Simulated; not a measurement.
A periodic model of amorphous Hf22O50 on hcp Ti (0001): The frame is taken from a snapshot of dynamics held at 1200 K (mean kinetic temperature of the stretch 1164 K), run with the CHGNet potential and a short-range wall. O atoms were pushed apart under 1.9 Å during the dynamics, to hinder bonds among them. The film was packed at a set density and make-up, and crystal atoms are held in the hot stages. The stretch lasted under a few ps.

```xyz
120
Lattice="8.8159 0.0000 0.0000 0.0000 10.1797 0.0000 0.0000 0.0000 19.8800" Properties=species:S:1:pos:R:3 pbc="T T T"
Ti     1.7552     0.6921     0.7074
Ti     0.2363     3.1090    19.1949
Ti     0.9983     5.9239     0.1525
Ti     8.6162     8.3767     0.6910
Ti     4.6387     0.4380     0.1124
Ti     3.5602     3.1017     0.2147
Ti     4.3854     5.5530    19.4313
Ti     2.6547     8.3773     0.3271
Ti     7.3395     0.9987     0.3267
Ti     6.2948     3.3165     0.4926
Ti     7.3246     6.0412     0.1899
Ti     5.9459     8.3456     0.1185
Ti     0.0000     1.6966     2.6258
Ti     1.4693     4.2416     2.6258
Ti     0.0000     6.7865     2.6258
Ti     1.4693     9.3314     2.6258
Ti     2.9386     1.6966     2.6258
Ti     4.4080     4.2416     2.6258
Ti     2.9386     6.7865     2.6258
Ti     4.4080     9.3314     2.6258
Ti     5.8773     1.6966     2.6258
Ti     7.3466     4.2416     2.6258
Ti     5.8773     6.7865     2.6258
Ti     7.3466     9.3314     2.6258
Ti     1.4693     0.8483     4.9515
Ti     0.0000     3.3932     4.9515
Ti     1.4693     5.9382     4.9515
Ti     0.0000     8.4831     4.9515
Ti     4.4080     0.8483     4.9515
Ti     2.9386     3.3932     4.9515
Ti     4.4080     5.9382     4.9515
Ti     2.9386     8.4831     4.9515
Ti     7.3466     0.8483     4.9515
Ti     5.8773     3.3932     4.9515
Ti     7.3466     5.9382     4.9515
Ti     5.8773     8.4831     4.9515
Ti     8.2499     1.8218     7.0246
Ti     1.0679     4.2576     7.0862
Ti     0.2764     6.9403     7.1464
Ti     1.4132     9.4848     6.9890
Ti     2.8143     1.6572     7.3132
Ti     4.1743     4.1737     7.4980
Ti     3.2209     6.6655     7.0201
Ti     4.5800     9.2503     7.0268
Ti     5.6191     1.6793     6.8499
Ti     7.0285     4.4836     7.1253
Ti     5.8230     6.6610     7.9804
Ti     7.2977     9.4146     6.9828
Hf     0.1083     1.9727    12.1995
Hf     6.1308     7.0552    15.6144
Hf     6.5483     2.8443    17.5291
Hf     3.0737     9.3723     9.4429
Hf     4.1118     8.5221    12.2263
Hf     2.4717     1.6259    17.4837
Hf     3.2218     1.2896    14.6140
Hf     1.1703     6.2536     9.9516
Hf     4.1322     4.8132    13.2219
Hf     8.2598     0.2309    15.0395
Hf     3.1777     4.6639    16.4586
Hf     0.5872     8.2719    12.1338
Hf     0.4818     6.6247    17.6542
Hf     6.4380     6.3896    11.9176
Hf     5.8361     3.2587    10.1178
Hf     4.4989     9.2783    17.0530
Hf     6.7148     3.0124    14.0963
Hf     8.0089     9.7329    17.7769
Hf     2.8466     3.6565    10.0845
Hf     7.0629     9.1736     9.8960
Hf     1.8594     8.5213    15.3965
Hf     0.5296     5.2777    14.4107
O      1.7473     0.4974     8.5655
O      7.3570     2.4965    11.1388
O      6.9652     1.1709    13.9189
O      4.2855     3.7173    11.3961
O      8.4887    10.0914    11.4655
O      3.6952     9.6716    13.8122
O      1.4481     5.1805    16.4247
O      4.3327     0.9700    16.4369
O      0.2197     5.0947     8.4938
O      8.3318     7.5881    10.5001
O      3.1453     8.0514    16.7242
O      2.0065     7.8574    13.4675
O      6.5621     5.4467    10.3051
O      4.4846     2.7140    13.5894
O      5.6690     7.6371    13.8074
O      7.5713     7.5454    18.7761
O      6.0087     4.6163    18.8377
O      0.4771     8.4584    16.9383
O      6.3496     8.9657    16.0540
O      8.7501     8.8190    14.2903
O      4.2306     2.7227     8.8774
O      1.7103     7.6216     8.4457
O      3.1705    10.0190    18.7367
O      7.9423     6.2789    15.9946
O      7.5329     1.1712    16.7188
O      1.3548     2.4640    11.0727
O      4.4772     5.7261    15.4984
O      2.0649     3.0699    18.8690
O      6.2048     4.9399    13.3007
O      0.9065     0.7052    18.6303
O      2.2574     5.0148    13.9773
O      2.4060     5.2258     8.6929
O      1.1527     1.4954    13.9616
O      1.8514     0.2957    16.0073
O      4.0987     9.9534    11.0506
O      2.7604     2.8439    15.8076
O      4.3628     6.4294    11.9069
O      8.4577     5.0099    18.6685
O      0.0186     3.6877    13.5543
O      5.8912     9.7251    18.4139
O      4.0279     8.0306     8.5871
O      2.2915     8.0707    10.7742
O      7.0521     2.9776     8.4674
O      6.4940     0.2413     8.3572
O      6.7388     3.7163    15.7187
O      2.6779     6.4863    19.1725
O      7.4617     7.8794     8.2217
O      8.5754     6.7027    13.0188
O      1.8808     5.0534    11.2367
O      5.8539     8.0740    11.0845
```

The numbers are results of PBE, scalar-relativistic without spin-orbit coupling (plane waves to 420 eV, PAW), not measurements. Sampling: a 2×2×1 Γ-centred mesh; Fermi-Dirac width 0.1 eV; no spin polarisation.

**Question.** What static pressure (without the ions' kinetic part) does the frame have on this sampling and cutoff?

**Answer.** 4.93 GPa

**Question.** Give the DFT forces beside those of the CHGNet potential, and the mean absolute difference of the components.

**Answer.** 
```
atom     Fx     Fy     Fz  Fx CHGNet  Fy CHGNet  Fz CHGNet
----  -----  -----  -----  ---------  ---------  ---------
Ti1   -0.73   0.34  -3.30      -0.53       0.11      -1.67
Ti2   -1.59   0.85   1.43      -0.78      -0.24       0.50
Ti3    2.86  -1.59   2.85       1.10      -0.81       1.56
Ti4    0.96   0.60  -1.96       0.28       0.39      -0.46
Ti5   -0.43   1.65  -0.06       0.07       0.30      -0.17
Ti6   -0.65  -0.29   0.41      -0.01       0.02       0.24
Ti7    0.49   0.57   0.85       0.10       0.31       0.23
Ti8    1.07  -0.93  -1.34       0.43      -0.33      -0.40
Ti9    0.77  -0.91   0.30       0.20      -0.29       0.11
Ti10  -1.18   0.29  -0.10      -0.26       0.24      -0.04
Ti11  -1.43  -1.37  -0.64      -0.84      -0.94      -0.34
Ti12  -0.29  -0.29  -0.21      -0.12      -0.04      -0.19
Ti13  -0.44   0.36  -0.24      -0.09       0.19      -0.10
Ti14   0.10  -0.06  -0.69       0.05      -0.10      -0.33
Ti15   0.13  -0.79   0.69       0.01      -0.24       0.25
Ti16   0.14  -0.77   1.21       0.02      -0.29       0.42
Ti17   1.00   0.65   0.83       0.29       0.16       0.22
Ti18   0.14   0.21  -0.27       0.03       0.14      -0.14
Ti19  -0.01  -0.10   0.26       0.01      -0.12      -0.23
Ti20  -0.49  -0.29  -0.83      -0.08      -0.01      -0.25
Ti21  -0.29  -0.20  -0.37      -0.18      -0.07       0.04
Ti22   0.76   0.44   0.33       0.24       0.14       0.05
Ti23   0.06  -0.04  -0.24      -0.05      -0.07      -0.32
Ti24  -1.14   0.40   0.04      -0.24       0.12       0.06
Ti25  -0.20   1.00  -0.09      -0.05       0.26      -0.18
Ti26  -0.59  -0.02  -1.49      -0.15       0.04      -0.40
Ti27   0.35  -0.17  -0.78       0.02      -0.01      -0.18
Ti28   0.06  -0.29  -1.21       0.03      -0.05      -0.38
Ti29  -1.29  -0.24  -1.21      -0.38      -0.17      -0.55
Ti30   0.26   0.04   0.44       0.09       0.00       0.14
Ti31   0.98  -0.34  -0.49       0.29      -0.13      -0.02
Ti32  -0.14  -0.25  -0.60       0.00      -0.06      -0.18
Ti33  -0.05   0.00  -1.96      -0.03      -0.09      -0.88
Ti34   0.03   0.52  -0.53      -0.04       0.27      -0.33
Ti35   0.16   0.56  -0.23       0.01       0.16      -0.07
Ti36  -0.17  -0.82  -0.58      -0.05      -0.29      -0.28
Ti37   1.28   0.73   2.25       0.33       0.40       1.24
Ti38   2.56  -0.18   1.16       1.12      -0.19       0.38
Ti39  -1.99   0.43   0.50      -0.41      -0.03       0.64
Ti40  -0.27  -0.63   0.94      -0.13      -0.49       0.56
Ti41  -0.54  -0.31  -0.45      -0.18       0.14       0.25
Ti42  -0.23   1.10  -2.16      -0.19       0.64      -0.48
Ti43  -1.91   1.43   2.90      -0.75       0.26       1.59
Ti44  -0.55   0.05  -0.24       0.03       0.06       0.15
Ti45   0.45   0.73   3.80       0.32       0.20       1.89
Ti46   0.59  -1.25   1.42       0.45      -0.31       1.07
Ti47   0.42   0.31  -0.17      -0.03       0.32       0.36
Ti48   1.39  -2.03  -0.73       0.47      -0.60      -0.47
Hf49  -1.69  -2.45   1.98      -1.88      -1.91       2.15
Hf50   0.06  -1.26  -2.00      -0.04      -0.78      -1.80
Hf51  -0.73   0.09   1.03      -0.22       0.72       0.39
Hf52  -2.52   2.01   0.81      -1.90       1.53       0.97
Hf53  -0.68  -3.73   3.66      -0.47      -2.94       2.85
Hf54   0.82  -1.84   2.22       0.07      -1.26       1.40
Hf55   0.26   0.08  -2.79      -0.19       0.10      -2.23
Hf56  -0.89   0.90  -1.50      -1.16       1.06      -0.81
Hf57  -0.81   0.35  -0.79      -0.53       0.18      -0.74
Hf58   0.35   3.32  -0.90       0.78       3.04      -0.64
Hf59   4.56  -1.16   0.90       3.06      -0.83       0.38
Hf60  -0.56   1.95   1.92      -0.74       1.22       1.05
Hf61  -1.40  -0.86  -0.51      -0.89      -1.02      -0.66
Hf62   2.45   0.90   1.51       1.81       1.01       1.45
Hf63   3.74   2.32  -0.75       3.24       1.24      -0.01
Hf64   2.54   2.30   1.60       1.86       1.66       0.89
Hf65  -2.08   2.61  -5.44      -1.23       2.07      -4.42
Hf66  -0.61  -0.73   3.37      -0.83       0.00       2.42
Hf67  -4.87   0.15   1.10      -3.41      -0.10       1.00
Hf68   1.74  -0.73   1.45       1.02      -0.17       1.14
Hf69  -0.44   0.57  -3.08      -0.58       0.54      -3.05
Hf70  -3.98   3.08   0.73      -3.76       2.50       0.24
O71    0.46  -0.06   0.10       0.10       0.18       0.01
O72   -2.17   0.55   0.60      -2.02       0.67       0.26
O73    0.92  -2.49  -0.60       0.44      -2.49      -0.40
O74    0.70   0.21  -0.24       0.33       0.35      -0.16
O75   -0.28  -0.81  -0.34      -0.06      -0.68      -0.13
O76   -0.20   1.26   1.47      -0.05       1.20       1.11
O77   -4.22   2.08   0.35      -3.34       1.20       0.11
O78   -0.49   0.32  -1.03      -0.33       0.35      -0.54
O79   -3.47   1.26  -0.10      -2.87       0.88      -0.25
O80    0.97  -0.54   0.64       0.96      -0.58       0.39
O81   -0.98  -2.97  -0.46      -0.67      -2.29       0.12
O82    2.08  -0.43   0.22       2.06      -0.29       0.28
O83   -0.63  -2.88  -1.70      -0.67      -2.55      -1.90
O84    0.57   0.26   1.89       0.26       0.05       1.69
O85    0.32  -0.12  -0.49       0.23      -0.24      -0.10
O86   -0.43   1.03  -0.14       0.19       0.58      -0.27
O87    0.41  -0.37  -0.03      -0.10      -0.28      -0.25
O88    0.49   1.02  -0.75       0.20       0.69      -0.42
O89    0.43   0.42   0.61       0.59       0.47       0.45
O90    0.78  -1.35  -0.98       0.38      -0.92      -0.52
O91    0.47  -1.26  -0.16       0.18      -0.69      -0.29
O92   -1.54   0.93  -2.12      -1.17       0.76      -1.68
O93    0.71  -0.42   0.15       0.62      -0.10      -0.23
O94    0.18  -0.10  -0.47       0.04       0.07      -0.28
O95   -0.36   1.40   0.24      -0.21       0.58       0.16
O96    4.94   1.41  -3.90       4.36       1.25      -3.46
O97    0.52  -0.23  -1.02       0.65       0.00      -0.76
O98    0.16   0.27  -1.09       0.54       0.39      -0.46
O99   -0.56  -1.29   0.47      -0.37      -1.01       0.47
O100  -2.01   1.08  -0.24      -1.22       0.54      -0.30
O101   4.50  -0.45  -0.57       4.52      -0.46      -0.22
O102   4.15  -1.85  -0.74       3.46      -1.42      -0.92
O103   0.01  -1.81  -0.11       0.25      -1.63       0.18
O104  -0.76  -0.46  -0.40      -0.29      -0.32      -0.12
O105   0.19   2.89  -2.30      -0.01       2.16      -1.65
O106  -0.58   1.00   1.43      -0.47       0.71       0.81
O107  -0.74  -1.80   1.26      -0.77      -1.59       1.17
O108   1.63  -0.67   0.32       0.60      -0.26       0.19
O109  -3.16  -1.91  -0.57      -2.55      -1.10      -0.45
O110   1.00   0.63   2.60       0.84       0.08       1.39
O111   4.10  -2.55  -1.99       3.16      -2.35      -1.82
O112  -0.93  -0.50   2.51      -0.47      -0.33       1.65
O113  -0.27  -0.58  -1.58      -0.32      -0.22      -1.27
O114  -0.86   0.40   1.33      -0.63       0.49       0.37
O115   0.21   1.19   4.83       0.00       0.69       4.43
O116  -0.89   0.11  -0.33      -0.01       0.26      -0.30
O117  -0.60   0.47   1.01      -0.42      -0.12       0.04
O118  -1.29  -2.27  -0.62      -1.18      -2.02      -0.53
O119   0.51  -0.29   0.39       0.49      -0.06       0.36
O120   0.36   3.30  -1.35       0.32       2.64      -0.89
```
(forces in eV/Å)
Mean absolute difference 0.408 eV/Å against an r.m.s. DFT component of 1.47 eV/Å.
